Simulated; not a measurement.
The parent structure is CsPbBr₃ in the cubic perovskite structure (space group Pm-3m, No. 221).

```xyz
5
Lattice="6.0028 0.0000 0.0000 0.0000 6.0028 0.0000 0.0000 0.0000 6.0028" Properties=species:S:1:pos:R:3 pbc="T T T"
Cs     0.0000     0.0000     0.0000
Pb     3.0014     3.0014     3.0014
Br     0.0000     3.0014     3.0014
Br     3.0014     3.0014     0.0000
Br     3.0014     0.0000     3.0014
```

Cartesian axes are those of the cell as printed.

The values are results of PBE (plane waves to 420 eV, PAW, no spin-orbit coupling), not measurements.

Strains are applied to the cell and any free atomic positions relax; under biaxial strain the out-of-plane vector relaxes too; under stress the whole cell relaxes.

One change was made to it. Results:

The energy increases by 0.8 meV/atom; the band gap drops by 0.05 eV, from 1.78 eV to 1.73 eV.

Problem. Which of these changes matches the shifts?
A) biaxial strain +2.31 %, plane normal [111], relaxed out of plane
B) uniaxial stress, 1 GPa tension along x
C) uniaxial strain ε_zz = +5.95 %
D) tensor shear ε_xy = +1.85 %

Solution. D, tensor shear ε_xy = +1.85 %. For comparison, the energy relative to the base in the other runs: uniaxial stress, 1 GPa tension along x gives +4.1 meV/atom; uniaxial strain ε_zz = +5.95 % gives +16 meV/atom; biaxial strain +2.31 %, plane normal [111], relaxed out of plane gives +2.8 meV/atom.

With Pb present, leaving out spin-orbit coupling can change the band edges. Beyond what the load breaks, stability against distortions was not tested. Many cubic perovskites are stable only at high temperature; tilts and polar distortions were not tested. This is not the structure that CsPbBr3 has at room temperature and ambient pressure.

The program is a code for electronic structure.
